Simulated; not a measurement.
Base system: BeTe in the zinc blende structure (space group F-43m, No. 216; a = 5.664 Å). Axes: x, y, z lie along the cube axes.

All numbers come from PBE/PAW, spin-orbit coupling left out.

Strains are applied to the cell and any free atomic positions relax; under biaxial strain the out-of-plane vector relaxes too.

One change was made to it. Results:

| quantity | base | after |
|---|---|---|
| smallest direct gap | 3.64 eV | 3.59 eV |
| valence-band top at Γ (three highest levels, from the VBM) | 0.00, 0.00, 0.00 eV | 0.00, -0.04, -0.04 eV |

Problem. Name the change that was made.
(A) biaxial strain +1.67 %, plane normal [111], relaxed out of plane
(B) biaxial strain −2.08 %, plane normal [111], relaxed out of plane
(C) biaxial strain +2.50 %, plane normal [111], relaxed out of plane
(D) biaxial strain +0.42 %, plane normal [111], relaxed out of plane

Solution. D, biaxial strain +0.42 %, plane normal [111], relaxed out of plane. For comparison, the valence-band top at Γ in the other runs: biaxial strain −2.08 %, plane normal [111], relaxed out of plane gives 0.00, 0.00, -0.25 eV; biaxial strain +1.67 %, plane normal [111], relaxed out of plane gives 0.00, -0.15, -0.15 eV; biaxial strain +2.50 %, plane normal [111], relaxed out of plane gives 0.00, -0.21, -0.21 eV.

With Te present, leaving out spin-orbit coupling can change the band edges. Whether these cells are dynamically stable was not tested.
